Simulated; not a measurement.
H2S on monolayer 1H WS2, one in a 3x3 cell, started at the site 'hollow S-S-S'

Host crystal: monolayer 1H WS2, with a band gap (PBE, scalar-relativistic without spin-orbit coupling).

The numbers are results of PBE with D3(BJ) dispersion (plane waves to 420 eV, PAW), not measurements.

Slab: 30 atoms; k 2x2x1, smearing 0.01 eV, dipole-corrected; 1 atoms held, the rest relaxed; no symmetry held; no spin, no spin-orbit, no U. At the end no host atom lies within bonding distance. In D3-corrected PBE it is, or lies within 0.03 eV of, the lowest of the starts that converged.

```json
{
 "adsorption energy against H2S(g)": "-0.22 eV",
 "change_of_the_step_from_the_bottom_to_the_top_vacuum_level_against_the_clean_slab": "0.11 eV",
 "energy_released_by_relaxation": "1.58 eV",
 "height of the binding atom over the mean of the host atoms within 0.3 Å of the top one": "3.245 Å",
 "nearest_host_atoms_of_the_binding_atom": "S at 3.72 Å, S at 3.74 Å, S at 3.75 Å",
 "largest_move_of_a_host_atom": "0.01 Å",
 "cost": "roughly 10 core-minutes"
}
```

A negative adsorption energy means that the adsorbate is more stable on the surface than in its reference.
